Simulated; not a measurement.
# NaI: energy against strain

NaI (rock salt, Fm-3m, 34.775 Å³/atom at rest) under an equal strain ε in the (111) plane with the normal axis free, as in a coherent film. PBE in a plane-wave DFT program (PAW, default set), 420 eV, 9×9×9 Γ-centred mesh, Fermi-Dirac smearing 0.05 eV; ions are relaxed within the symmetry of each cell.

Here s stands for strain and y for E less E0.

```
strain (%)  E less E0 (meV/atom)
----------  --------------------
-2.50                          ?
-1.25                       0.93
-0.83                       0.41
-0.42                       0.11
0.00                        0.00
0.42                        0.09
0.83                        0.37
1.25                        0.84
```

The 7 complete rows are fitted with a parabola, y against s. Least squares gives y = 0.000 - 0.0317·s + 0.5664·s². Residuals (row less fit): 0.005, -0.007, -0.003, 0.000, 0.003, 0.006, -0.005; standard error 0.006 (degrees of freedom: 4). Twice the quadratic coefficient over the volume, 2 × 0.5664 meV × 10⁴ × 0.1602 / 34.775 Å³, is twice the biaxial elastic modulus of this plane = 52 ± 0.4 GPa.

Problem. Estimate the missing y (s = -2.50); what did the run itself give?

Solution. y = 0.000 - 0.0317 × (-2.50) + 0.5664 × (-2.50)² = 3.619 meV/atom. The calculation gives 3.80 meV/atom, 0.181 meV/atom above the prediction (4.8 % of the range of y in the table). The row lies outside the fitted rows, so this is an extrapolation. From the scatter of the fitted rows alone, a prediction at this place has a standard error of 0.024 meV/atom, so the miss is 7.5 times that.

One order more, fitted to all 13 runs of the series, follows each within 0.01, so the miss is the next term of a smooth law. Rows are the converged runs of the series near zero and its far end; series whose fitted rows scatter by over a few per cent of the range, as at a crossing or softening among them, aren't shown in this form. Most that stay on the fit to the last digits aren't either.
